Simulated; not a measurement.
**Rb2LiAsF6: element substitutions**

Take Rb$_{2}$LiAsF$_{6}$ (space group Fm-3m, No. 225; a = 8.3559 Å; a cell from a computed database, its experimental status unchecked) as the base.

Each row replaces one element on all its sites; cell and atoms are relaxed.

Computed with PBEsol (PAW; 420 eV plane waves; spin-orbit coupling left out).

| variant | band gap | volume per atom |
|---|---|---|
| base | 4.54 eV | 14.59 Å³ |
| Rb → H | 1.88 eV | 11.45 Å³ |
| As → Re | zero | 14.15 Å³ |
| As → Ge | zero | 14.24 Å³ |

The magnetic state is the one reached from the starting moments; the real material's order can differ, and small cells can't hold many antiferromagnetic ones. Spin-orbit coupling, missing from the scalar runs, can matter with Re. Stability against distortions was not tested. As relaxed here, LiAsH2F6, Rb2LiReF6 and Rb2LiGeF6 are hypothetical phases, not in the database extracts checked. No Hubbard U is applied, and correlation can decide whether such a compound is a metal. A gap here joins edges of opposite spin (a spin-flip gap). Spin-polarised in the final run: LiAsH2F6 and Rb2LiReF6; the other runs are not. An odd electron count without spin: Rb2LiGeF6.
